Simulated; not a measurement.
Take Bi in the A7 type structure (space group R-3m, No. 166; a = 4.521 Å, c = 12.028 Å (hexagonal axes); layered) as the base.

Method: r2SCAN+rVV10, scalar-relativistic without spin-orbit coupling.

Perturbation: a free-standing slab of 2 layers (4 atoms, 2 a layer) is cut normal to the stacking axis, with 15 Å of vacuum and the in-plane cell relaxed.

What happens to the thickness between the outermost nuclei and excess energy per area of both faces?

The thickness between the outermost nuclei amounts to 5.99 Å; the excess energy per area of both faces (slab less bulk energy over the cell's area: twice a surface energy) amounts to 0.56 J/m² (uncertain by up to 0.04 J/m²).

The excess energy carries the mismatch between the slab's and the bulk's meshes. Whether these cells are dynamically stable was not tested.
